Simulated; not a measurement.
The reference is WC (space group P-6m2, No. 187; a = 2.912 Å, c = 2.836 Å).

The other end (x = 1) is WB (space group P-6m2, No. 187; a hypothetical phase, not in the database extracts checked): 11.42 Å³/atom, gap zero; this end may not be an ambient phase.

All numbers come from r2SCAN, spin-orbit coupling left out.

Before the change:

| Property | Value |
|---|---|
| Volume per atom | 10.42 Å³ |

The change: a fraction x = 0.25 of the C sites is given to B, ordered in a cell of 8 atoms (starting symmetry Pmm2) and fully relaxed.

Starting cell:

```
CELL_PARAMETERS angstrom
     -2.93529     0.00000     0.00000
      0.00000    -5.08407     0.00000
      0.00000     0.00000     5.71750
ATOMIC_POSITIONS crystal
  W  0.00000 0.00000 0.00000
  W  0.00000 0.00000 0.50000
  W  0.50000 0.50000 0.00000
  W  0.50000 0.50000 0.50000
  C  0.50000 0.83333 0.25000
  C  0.50000 0.83333 0.75000
  C  0.00000 0.33333 0.25000
  B  0.00000 0.33333 0.75000
```

Task: What does the calculation give for the mean first-shell distances, mixing energy and volume per atom after the change?

Result: The mean first-shell distances is C–W 2.213 Å (end compound 2.200 Å), B–W 2.229 Å (end compound 2.276 Å); the mixing energy amounts to +0.02 eV/atom (to 0.01 eV only: unlike meshes or grids) (against an end that may be hypothetical); the volume per atom grows by 0.23 Å³ to 10.65 Å³.

These are small ordered cells, not random alloys; other orderings at the same x differ. No phonon test of stability was made. The final runs are not spin-polarised. An odd electron count without spin: W4BC3 and WB.
